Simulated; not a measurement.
Model: alpha-Al2O3(0001), fully hydroxylated, (sqrt3 x sqrt3)R30 cell, 3 oxygen layers, lowest OH layer fixed; cell 8.3 x 8.3 Å at 120°; about 4 Å thick over the host's atoms, 18 atoms held. Level of theory: PBE-D3(BJ) (plane waves to 420 eV, PAW). k mesh 1 x 1 x 1. The slab states were run without spin polarisation. A thicker slab, a larger cell or a denser mesh can move such energies by a tenth of an eV or more. All energies are electronic energies at 0 K, without vibrations. Each state was relaxed from one prepared geometry.

One BF3 a cell is brought to alpha-Al2O3(0001). Relaxed result near the molecule:

```csv
atom,x (Å),y (Å),z (Å)
O(0),-6.484,5.496,6.140
O(3),-4.041,4.470,6.700
O(7),-4.040,1.290,6.147
O(8),-6.517,2.840,6.159
Al(10),-4.853,5.588,5.346
H(48),-6.371,5.372,7.104
H(51),-3.208,4.985,6.830
H(52),-5.933,0.185,7.032
H(54),-1.422,4.758,6.961
H(55),-4.512,2.120,6.299
H(56),-6.267,2.907,7.097
B(a0),-4.440,4.227,8.191
F(a1),-5.435,5.163,8.544
F(a2),-4.989,2.938,8.297
F(a3),-3.283,4.386,8.919
```

Task: What is the adsorption energy against the free BF3 and the slab before, and how much of it is dispersion?

Result: -0.57 eV (negative: bound); the D3 term gives -0.29 eV of it. Bonds to the surface: O(3)-B(a0) 1.56 Å.
